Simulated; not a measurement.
A structure of corundum strained to alpha Ga2O3 (strained as in a stack) off equilibrium:

```xyz
30
Lattice="5.0578 0.0000 0.0000 -2.5289 4.3802 0.0000 0.0000 0.0000 12.7852" Properties=species:S:1:pos:R:3 pbc="T T T"
Al     0.0000     0.0000     4.5021
Al     2.5289     1.4601     2.3712
Al     0.0000     2.9201     4.0213
Al     2.5289     1.4601     6.1522
O      3.5091     0.0000     3.1963
O      0.7743     1.3412     3.1963
O      1.5487     2.9201     5.3272
O     -0.7743     4.2613     5.3272
O     -0.7743     1.5789     5.3272
O     -1.7546     3.0390     3.1963
Al     2.5289     1.4601     8.7638
Al     0.0000     2.9201     6.6330
Al     0.0000     0.0000     8.2831
Al     0.0000     2.9201    10.4139
O      0.9802     1.4601     7.4580
O      3.3033     2.8013     7.4580
O      1.5487     0.0000     9.5889
O     -0.7743     1.3412     9.5889
O      1.7546     3.0390     9.5889
O      3.3033     0.1189     7.4580
Al     0.0000     2.9201     0.2404
Al     0.0000     0.0000    10.8947
Al     2.5289     1.4601    12.5448
Al     0.0000     0.0000     1.8905
O     -1.5487     2.9201    11.7197
O      0.7743     4.2613    11.7197
O      4.0776     1.4601     1.0654
O      1.7546     2.8013     1.0654
O      1.7546     0.1189     1.0654
O      0.7743     1.5789    11.7197
```

These are PBE (plane waves to 420 eV, PAW) values and carry that method's errors. Spin–orbit coupling is left out. Its k-point mesh 6×6×2, Fermi–Dirac width 0.01 eV.

Q: What forces act on the atoms (eV/Å, in the order given), and what is the pressure?

A: 
| atom | Fx | Fy | Fz |
|---|---|---|---|
| Al1 | 0.000 | 0.000 | 0.474 |
| Al2 | 0.000 | 0.000 | 0.474 |
| Al3 | 0.000 | 0.000 | -0.474 |
| Al4 | 0.000 | 0.000 | -0.474 |
| O5 | 0.255 | 0.000 | 0.000 |
| O6 | -0.128 | -0.221 | 0.000 |
| O7 | -0.255 | 0.000 | 0.000 |
| O8 | 0.128 | -0.221 | 0.000 |
| O9 | 0.128 | 0.221 | 0.000 |
| O10 | -0.128 | 0.221 | 0.000 |
| Al11 | 0.000 | 0.000 | 0.474 |
| Al12 | 0.000 | 0.000 | 0.474 |
| Al13 | 0.000 | 0.000 | -0.474 |
| Al14 | 0.000 | 0.000 | -0.474 |
| O15 | 0.255 | 0.000 | 0.000 |
| O16 | -0.128 | -0.221 | 0.000 |
| O17 | -0.255 | 0.000 | 0.000 |
| O18 | 0.128 | -0.221 | 0.000 |
| O19 | 0.128 | 0.221 | 0.000 |
| O20 | -0.128 | 0.221 | 0.000 |
| Al21 | 0.000 | 0.000 | 0.474 |
| Al22 | 0.000 | 0.000 | 0.474 |
| Al23 | 0.000 | 0.000 | -0.474 |
| Al24 | 0.000 | 0.000 | -0.474 |
| O25 | 0.255 | 0.000 | 0.000 |
| O26 | -0.128 | -0.221 | 0.000 |
| O27 | -0.255 | 0.000 | 0.000 |
| O28 | 0.128 | -0.221 | 0.000 |
| O29 | 0.128 | 0.221 | 0.000 |
| O30 | -0.128 | 0.221 | 0.000 |

Pressure: -15.18 GPa.
